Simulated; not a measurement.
Take KCl in the rock salt structure (space group Fm-3m, No. 225; a = 6.381 Å) as the base. Axes: x, y, z lie along the cube axes.

Level of theory: PBE (PAW; 420 eV plane waves; without spin-orbit coupling).

For the base:

| Property | Value |
|---|---|
| Shortest interatomic distance | 3.191 Å |
| Pressure | 0.00 GPa |

Modification: biaxial strain −0.42 %, plane normal [111], relaxed out of plane (Cartesian); in-plane vectors clamped, the third vector and the atoms free.

**Question.** How does this affect the shortest interatomic distance?

**Answer.** The shortest interatomic distance falls by 0.005 Å, from 3.191 Å to 3.186 Å.

**Question.** What happens to the energy relative to the base?

**Answer.** The energy is nearly the same.

**Question.** What does the calculation give for the pressure after the change?

**Answer.** The pressure (mean of the normal stresses, compression positive) goes from zero to 0.07 GPa.

Whether these cells are dynamically stable was not tested.
